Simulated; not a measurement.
Base system: AlAs in the zinc blende structure (space group F-43m, No. 216; a = 5.728 Å). Axes: x, y, z lie along the cube axes.

Now apply this change: a pure shear with ε_xz = ε_zx = -0.0335, atoms relaxed at fixed cell.

Level of theory: PBE (plane waves to 420 eV, PAW, no spin-orbit coupling), earlier PAW set.

Q: Give the band edges at the high-symmetry points of the new zone, measured from its valence-band maximum.

A: 
```json
[
 {"point": "Γ", "valence edge (eV)": "0.00", "conduction edge (eV)": "1.38"},
 {"point": "X", "valence edge (eV)": "-1.97", "conduction edge (eV)": "1.01"},
 {"point": "F₂", "valence edge (eV)": "-2.28", "conduction edge (eV)": "1.64"},
 {"point": "Σ₀", "valence edge (eV)": "-2.28", "conduction edge (eV)": "1.64"},
 {"point": "Y₀", "valence edge (eV)": "-1.69", "conduction edge (eV)": "2.30"},
 {"point": "U₀", "valence edge (eV)": "-1.69", "conduction edge (eV)": "2.30"},
 {"point": "R", "valence edge (eV)": "-1.14", "conduction edge (eV)": "1.45"},
 {"point": "W", "valence edge (eV)": "-2.98", "conduction edge (eV)": "4.01"},
 {"point": "S", "valence edge (eV)": "-0.80", "conduction edge (eV)": "2.00"},
 {"point": "T", "valence edge (eV)": "-2.37", "conduction edge (eV)": "1.21"}
]
```

The gap is 1.01 eV, indirect, Γ → X.

The cells carry an imposed strain or load. Stability against distortions was not tested. k-point labels follow each cell's own Brillouin zone.

The program is a quantum-chemistry and plane-wave code.
